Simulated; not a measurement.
A computed series for LaFePO: pressure series

The parent structure is LaFePO (space group P4/nmm, No. 129; a = 3.8825 Å, c = 8.3755 Å; non-magnetic; a cell from a computed database, its experimental status unchecked).

Cell and atoms are relaxed at each pressure.

The values are results of PBEsol, without spin-orbit coupling, not measurements.

Candidates:
(a) pressure 0.3 GPa
(b) pressure 10 GPa
(c) pressure −1 GPa
(d) pressure 7.5 GPa

Base values:

| Property | Result |
|---|---|
| c/a ratio | 2.157 |

Problem. Order them by c/a ratio, lowest first.

Solution. (b) pressure 10 GPa (2.100), (d) pressure 7.5 GPa (2.113), (a) pressure 0.3 GPa (2.155), (c) pressure −1 GPa (2.164)

Load acts through the strain it causes; cell and atoms are relaxed under it. Stability against distortions was not tested. No other phases were tried under pressure. Starting moments died away, wholly or in part, for the base; another magnetic solution may exist. No Hubbard U is applied and the magnetic state is the run's own (LaFePO not spin-polarised; LaFePO non-magnetic); other magnetic orders, which need larger cells, were not tried and can change the gap. All final runs are without spin polarisation.
